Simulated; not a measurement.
MgO₂H₂ (P-3m1, No. 164) was calculated with LDA (PAW).

Settings: plane-wave cutoff 500 eV, 18×18×10 k mesh (along the axes of the cell as run), gaussian smearing 0.02 eV, scalar-relativistic PAW data made under PBE.

Computed at the level's own relaxed cell.

Problem. Predict the volume per atom, lattice parameter a, c axis length and band gap.

Solution. 
- volume per atom: 7.39 Å³/atom
- lattice parameter a: 3.099 Å
- c axis length: 4.443 Å
- band gap: 4.66 eV (on the SCF k mesh)

Note: the volume lies 9 % below that of the published cell.

Computed values are for the static lattice.

Cost on a shared machine: about 90 core-seconds (a rough figure).
